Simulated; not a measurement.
The slab is alpha-Al2O3(0001), fully hydroxylated, (sqrt3 x sqrt3)R30 cell, 3 oxygen layers, lowest OH layer fixed; cell 8.3 x 8.3 Å at 120°; about 4 Å thick over the host's atoms, 18 atoms held. All values below come from PBE-D3(BJ) (plane waves to 420 eV, PAW). k mesh 1 x 1 x 1. The slab states were run without spin polarisation. Results hold for this slab, coverage and mesh. All energies are electronic energies at 0 K, without vibrations. Each state was relaxed from one prepared geometry.

One NH3 a cell is brought to the surface left by an earlier step (SiCl4 exchanges a ligand with a surface O-H group and HCl forms), after HCl has left. Relaxed result near the molecule:

```
atom     x (Å)  y (Å)   z (Å)
------  ------  -----  ------
O(0)    -6.452  5.473   6.114
O(3)    -3.995  4.294   6.539
O(6)    -1.627  5.434   6.097
O(7)    -4.049  1.286   6.122
H(48)   -6.419  5.315   7.070
H(54)   -1.602  5.082   7.000
H(55)   -4.574  2.103   6.167
H(56)   -6.867  2.911   7.090
Si(a0)  -3.956  4.184   8.130
Cl(a2)  -3.897  2.302   8.924
Cl(a3)  -5.640  5.025   9.041
Cl(a4)  -2.385  5.182   9.051
N(c0)   -3.530  3.642  12.378
H(c1)   -3.159  4.426  11.837
H(c2)   -4.170  3.149  11.751
H(c3)   -4.110  4.052  13.112
```

Task: What is the adsorption energy against the free NH3 and the slab before, and how much of it is dispersion?

Result: -0.09 eV (negative: bound); the D3 term gives -0.08 eV of it. Its closest contacts to the rest of the cell: H(c2)...Cl(a2) 2.96 Å, H(c1)...Cl(a4) 2.99 Å, H(c2)...Cl(a3) 3.61 Å.
